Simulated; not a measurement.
# Element substitutions in WSi2

Consider WSi$_{2}$ (space group I4/mmm, No. 139; a = 3.212 Å, c = 7.806 Å).

Each row replaces one element on all its sites; cell and atoms are relaxed.

Calculations: unnamed code, r2SCAN, PAW, cutoff 500 eV, no SOC, earlier PAW set.

```json
[
 {"variant": "base", "c/a ratio": "2.430", "volume per atom": "13.42 Å³"},
 {"variant": "Si → C", "c/a ratio": "1.974", "volume per atom": "9.20 Å³"},
 {"variant": "Si → Ge", "c/a ratio": "2.462", "volume per atom": "15.06 Å³"},
 {"variant": "Si → Os", "c/a ratio": "2.760", "volume per atom": "15.06 Å³"},
 {"variant": "Si → Co", "c/a ratio": "?", "volume per atom": "?"}
]
```

What belongs in the blanks?


- Si → Co, c/a ratio: 2.628
- Si → Co, volume per atom: 12.35 Å³

The magnetic state is the one reached from the starting moments; the real material's order can differ, and small cells can't hold many antiferromagnetic ones. No phonon test of stability was made. As relaxed here, WC2, Os2W and Co2W are hypothetical phases, not in the database extracts checked. Spin-polarised in the final run: Co2W; the other runs are not. WC2 changed shape or symmetry markedly on relaxing and may have left the parent's structure type.
